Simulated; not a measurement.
Model: beta-cristobalite SiO2(100) with geminal silanols, 2x2 cell, lowest Si atoms H-capped and held; cell 10.3 x 10.3 Å; in-plane lattice constant set by hand; about 5 Å thick over the host's atoms, 20 atoms held. Level of theory: PBE-D3(BJ) (plane waves to 420 eV, PAW). Sampling: 1x1x1 k points. The slab states were run without spin polarisation. No spin-orbit coupling. No Hubbard U. A thicker slab, a larger cell or a denser mesh can move such energies by a tenth of an eV or more. All energies are electronic energies at 0 K, without vibrations. Each state was relaxed from one prepared geometry.

End state of this step: the surface fragment of WF6 exchanges a second ligand with a neighbouring O-H group. Atoms near the product:

| atom | x (Å) | y (Å) | z (Å) |
|---|---|---|---|
| Si(0) | 0.019 | 10.713 | 5.737 |
| Si(1) | 0.081 | 5.539 | 5.713 |
| Si(5) | 0.067 | 8.102 | 3.942 |
| O(12) | -0.326 | 9.418 | 4.792 |
| O(15) | 0.555 | 6.817 | 4.834 |
| O(36) | 1.289 | 10.325 | 6.719 |
| H(37) | 1.126 | 9.565 | 7.306 |
| O(38) | -1.288 | 11.288 | 6.488 |
| H(39) | -2.135 | 10.795 | 6.566 |
| O(40) | 1.362 | 5.234 | 6.716 |
| H(41) | -1.069 | 7.469 | 7.355 |
| O(42) | -1.169 | 6.002 | 6.661 |
| H(43) | -2.088 | 5.638 | 6.579 |
| O(46) | -3.838 | 10.343 | 6.705 |
| H(47) | -4.026 | 9.870 | 7.529 |
| O(48) | -3.704 | 5.145 | 6.605 |
| W(a0) | 2.647 | 5.759 | 7.962 |
| F(a2) | 3.132 | 4.007 | 8.378 |
| F(a3) | 1.379 | 5.670 | 9.331 |
| F(a4) | -0.943 | 8.364 | 7.697 |
| F(a5) | 2.187 | 7.562 | 7.650 |
| F(a6) | 3.843 | 6.417 | 9.251 |

**Question.** What energy does it take to move HF into the gas, one a cell, with the surface relaxed behind it, and what are its closest contacts before it leaves?

**Answer.** 0.52 eV. Its closest contacts to the rest of the cell: H(41)...O(42) 1.63 Å, H(41)...H(43) 2.23 Å, F(a4)...H(37) 2.42 Å.

The cristobalite slab is an idealised model of a hydroxylated silica surface, not a relaxed bulk phase.
